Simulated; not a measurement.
The parent structure is Pb in the fcc (Cu type) structure (space group Fm-3m, No. 225; a = 5.040 Å; relaxed with 0.1 eV smearing). Axes: x, y, z lie along the cube axes.

All numbers come from an electronic-structure code, PBE, PAW, cutoff 420 eV, spin-orbit coupling left out.

Base values:

| Quantity | Result |
|---|---|
| Pressure | 0.0 GPa |
| Volume per atom | 32.01 Å³ |

Perturbation: biaxial strain −1.00 %, plane normal [001], relaxed out of plane (Cartesian); in-plane vectors clamped, the third vector and the atoms free.

How does this affect the pressure?

The pressure (mean of the normal stresses, compression positive) goes from zero to 0.2 GPa.

What does the calculation give for the volume per atom after the change?

The volume per atom shrinks by 0.16 Å³ to 31.85 Å³.

No phonon test of stability was made.
